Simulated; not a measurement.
# fcc Al: the defect V_Al+Cu_Al

All values below come from PBE, PAW (plane waves to 420 eV). Cell and caveats: 108-site cell; 4×4×4 shifted k-points; start: the Al site; Al 2.86 Å away; no Hubbard U; finite-size errors of tenths of an eV; the relaxation kept the symmetry of the starting site; relaxed from one start, so a lower configuration may exist.

Neighbours after relaxation, in Å: of the emptied site: Al 2.73, Al 2.73, Al 2.73, Al 2.73, Al 2.79, Al 2.79, Al 2.79, Al 2.79 (the shell may go on); of the Cu atom: Al 2.77, Al 2.77, Al 2.77, Al 2.77, Al 2.77, Al 2.79, Al 2.79, Al 2.79 (the shell may go on).

Formation energies E_f are those of the neutral cell. Chemical conditions: impurity bounded by its compound with the host (Δμ(Al) = 0.00 eV, Δμ(Cu) = -0.48 eV, bounded by CuAl2 (I4/mcm); only phases computed here count, gases as isolated molecules at 0 K). Reference phases: Al: fcc Al, Cu: fcc Cu.

| charge | moment (μB) | point group | largest move off a lattice site (Å) | E_f, impurity bounded by its compound with the host (eV) |
|---|---|---|---|---|
| 0 | not spin-polarised | C2v | 0.15 | 0.85 |

Point groups are those of the whole cell at tolerances of 0.03 and 0.1 Å ("near" where only the looser one holds); none is given for unsettled states.

All states together cost very roughly 27 core-minutes.
